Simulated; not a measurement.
Starting structure for the (110) surface of tetragonal SrTiO3 in its 1x1 cell (cut with top plane 2 O + 2 Sr, bottom plane 2 O + 2 Sr), relaxed from an ideal cut (the real face may reconstruct), outermost plane spacing 1.79 Å in the ideal cut (one of several cuts of this face), with 2 Sr, 2 O a cell over the bulk's ratio.

```yaml
crystal:
  lattice:
    - [5.56848, 0.00000, 0.00000]
    - [0.02634, 5.56842, 0.00000]
    - [0.00000, 0.00000, 28.00000]
  atoms:
    - { symbol: O, position: [0.52179, 0.47821, 0.28956] }
    - { symbol: O, position: [0.97821, 0.02179, 0.28956] }
    - { symbol: Sr, position: [0.50000, 0.00000, 0.28956] }
    - { symbol: Sr, position: [0.00000, 0.50000, 0.28956] }
    - { symbol: O, position: [0.25000, 0.75000, 0.35359] }
    - { symbol: O, position: [0.75000, 0.75000, 0.35971] }
    - { symbol: O, position: [0.25000, 0.25000, 0.35971] }
    - { symbol: Ti, position: [0.50000, 0.50000, 0.35971] }
    - { symbol: Ti, position: [0.00000, 0.00000, 0.35971] }
    - { symbol: O, position: [0.75000, 0.25000, 0.36582] }
    - { symbol: O, position: [0.02179, 0.97821, 0.42985] }
    - { symbol: O, position: [0.47821, 0.52179, 0.42985] }
    - { symbol: Sr, position: [0.00000, 0.50000, 0.42985] }
    - { symbol: Sr, position: [0.50000, 0.00000, 0.42985] }
    - { symbol: O, position: [0.75000, 0.25000, 0.49389] }
    - { symbol: O, position: [0.25000, 0.25000, 0.50000] }
    - { symbol: O, position: [0.75000, 0.75000, 0.50000] }
    - { symbol: Ti, position: [0.00000, 0.00000, 0.50000] }
    - { symbol: Ti, position: [0.50000, 0.50000, 0.50000] }
    - { symbol: O, position: [0.25000, 0.75000, 0.50611] }
    - { symbol: O, position: [0.52179, 0.47821, 0.57015] }
    - { symbol: O, position: [0.97821, 0.02179, 0.57015] }
    - { symbol: Sr, position: [0.50000, 0.00000, 0.57015] }
    - { symbol: Sr, position: [0.00000, 0.50000, 0.57015] }
    - { symbol: O, position: [0.25000, 0.75000, 0.63418] }
    - { symbol: O, position: [0.75000, 0.75000, 0.64029] }
    - { symbol: O, position: [0.25000, 0.25000, 0.64029] }
    - { symbol: Ti, position: [0.50000, 0.50000, 0.64029] }
    - { symbol: Ti, position: [0.00000, 0.00000, 0.64029] }
    - { symbol: O, position: [0.75000, 0.25000, 0.64641] }
    - { symbol: O, position: [0.02179, 0.97821, 0.71044] }
    - { symbol: O, position: [0.47821, 0.52179, 0.71044] }
    - { symbol: Sr, position: [0.00000, 0.50000, 0.71044] }
    - { symbol: Sr, position: [0.50000, 0.00000, 0.71044] }
```

Level of theory: PBE (plane waves to 420 eV, PAW).

Slab: 34 atoms, O20Sr8Ti6, 11.8 Å thick at the start; k 5x5x1, smearing 0.025 eV, dipole-corrected; all atoms relaxed; symmetry of the start imposed; no spin, no spin-orbit, no U.

Question: Which atoms move most when this structure relaxes, how far, and what energy is gained?

Answer: the energy falls by 0.72 eV. Moves over a fifth of the largest (Å, atoms counted from 1):

```json
[
 {"atom": "Sr3", "Δx": "0.04", "Δy": "0.04", "Δz": "0.20"},
 {"atom": "Sr4", "Δx": "-0.04", "Δy": "-0.04", "Δz": "0.20"},
 {"atom": "Sr33", "Δx": "0.04", "Δy": "0.04", "Δz": "-0.20"},
 {"atom": "Sr34", "Δx": "-0.04", "Δy": "-0.04", "Δz": "-0.20"},
 {"atom": "O10", "Δx": "0.00", "Δy": "0.00", "Δz": "-0.08"},
 {"atom": "O25", "Δx": "0.00", "Δy": "0.00", "Δz": "0.08"},
 {"atom": "Ti8", "Δx": "0.00", "Δy": "0.00", "Δz": "-0.07"},
 {"atom": "Ti9", "Δx": "0.00", "Δy": "0.00", "Δz": "-0.07"},
 {"atom": "Ti28", "Δx": "0.00", "Δy": "0.00", "Δz": "0.07"},
 {"atom": "Ti29", "Δx": "0.00", "Δy": "0.00", "Δz": "0.07"},
 {"atom": "O1", "Δx": "-0.03", "Δy": "0.03", "Δz": "-0.02"},
 {"atom": "O2", "Δx": "0.03", "Δy": "-0.03", "Δz": "-0.02"},
 {"atom": "O11", "Δx": "-0.03", "Δy": "0.03", "Δz": "0.00"},
 {"atom": "O12", "Δx": "0.03", "Δy": "-0.03", "Δz": "0.00"},
 {"atom": "O15", "Δx": "0.00", "Δy": "0.00", "Δz": "0.05"},
 {"atom": "O20", "Δx": "0.00", "Δy": "0.00", "Δz": "-0.05"},
 {"atom": "O21", "Δx": "-0.03", "Δy": "0.03", "Δz": "0.00"},
 {"atom": "O22", "Δx": "0.03", "Δy": "-0.03", "Δz": "0.00"},
 {"atom": "O31", "Δx": "-0.03", "Δy": "0.03", "Δz": "0.02"},
 {"atom": "O32", "Δx": "0.03", "Δy": "-0.03", "Δz": "0.02"}
]
```

Path of the relaxation:

```json
[
 {"step": "1", "E − E_final (eV)": "0.723", "largest force component (eV/Å)": "1.337"},
 {"step": "2", "E − E_final (eV)": "0.150", "largest force component (eV/Å)": "0.939"},
 {"step": "3", "E − E_final (eV)": "0.068", "largest force component (eV/Å)": "0.660"},
 {"step": "4", "E − E_final (eV)": "0.010", "largest force component (eV/Å)": "0.084"},
 {"step": "5", "E − E_final (eV)": "0.003", "largest force component (eV/Å)": "0.066"},
 {"step": "6", "E − E_final (eV)": "0.000", "largest force component (eV/Å)": "0.009"}
]
```
